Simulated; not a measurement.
A geometry from early in the relaxation of the (100) surface of germanium, 1 pair of surface atoms bonded, Sn on one of 2 atoms of the third shell, no caps (bottom of the slab: built like the top, H on every dangling bond, free).

```yaml
crystal:
  lattice:
    - [8.14587, 0.00000, 0.00000]
    - [0.00000, 4.07294, 0.00000]
    - [0.00000, 0.00000, 31.00000]
  atoms:
    - { symbol: Ge, position: [0.34679, 0.00000, 0.31047] }
    - { symbol: Ge, position: [0.65321, 0.00000, 0.31047] }
    - { symbol: Ge, position: [0.25000, 0.50000, 0.35692] }
    - { symbol: Ge, position: [0.75000, 0.50000, 0.35692] }
    - { symbol: Ge, position: [0.50000, 0.50000, 0.40337] }
    - { symbol: Ge, position: [0.00000, 0.50000, 0.40337] }
    - { symbol: Ge, position: [0.50000, 0.00000, 0.44982] }
    - { symbol: Ge, position: [0.00000, 0.00000, 0.44982] }
    - { symbol: Ge, position: [0.75000, 0.00000, 0.49627] }
    - { symbol: Ge, position: [0.25000, 0.00000, 0.49627] }
    - { symbol: Ge, position: [0.75000, 0.50000, 0.54272] }
    - { symbol: Ge, position: [0.25000, 0.50000, 0.54272] }
    - { symbol: Ge, position: [0.00000, 0.50000, 0.58918] }
    - { symbol: Ge, position: [0.50000, 0.50000, 0.58918] }
    - { symbol: Sn, position: [0.00000, 0.00000, 0.63563] }
    - { symbol: Ge, position: [0.50000, 0.00000, 0.63563] }
    - { symbol: Ge, position: [0.25000, 0.00000, 0.68208] }
    - { symbol: Ge, position: [0.75000, 0.00000, 0.68208] }
    - { symbol: Ge, position: [0.34679, 0.50000, 0.73821] }
    - { symbol: Ge, position: [0.65321, 0.50000, 0.71885] }
    - { symbol: H, position: [0.29356, 0.00000, 0.26179] }
    - { symbol: H, position: [0.70644, 0.00000, 0.26179] }
```

Model: 22-atom slab, 14.8 Å thick at the start with caps and adatoms, 4x7x1 mesh, Fermi-Dirac 0.025 eV, dipole correction, one frame; held to the start's symmetry, so lower structures may exist; no spin (no spin-polarised run to compare, though such a face may carry moments), no spin-orbit, no U.

Question: Which of the free atoms feel forces over three tenths of the largest in PBE, and what are they? Held atoms (counted from 1): 9, 10, 11, 12.

Answer: 

```json
[
 {"atom": "Ge17", "Fx (eV/Å)": "2.06", "Fy": "0.00", "Fz": "1.65"},
 {"atom": "Ge13", "Fx (eV/Å)": "-0.05", "Fy": "0.00", "Fz": "-1.67"},
 {"atom": "Ge3", "Fx (eV/Å)": "0.95", "Fy": "0.00", "Fz": "-1.04"},
 {"atom": "Ge4", "Fx (eV/Å)": "-0.95", "Fy": "0.00", "Fz": "-1.01"},
 {"atom": "Ge18", "Fx (eV/Å)": "-0.86", "Fy": "0.00", "Fz": "0.94"},
 {"atom": "Ge1", "Fx (eV/Å)": "-0.58", "Fy": "0.00", "Fz": "0.82"},
 {"atom": "Ge2", "Fx (eV/Å)": "0.57", "Fy": "0.00", "Fz": "0.80"},
 {"atom": "Ge19", "Fx (eV/Å)": "-0.67", "Fy": "0.00", "Fz": "-0.43"}
]
```
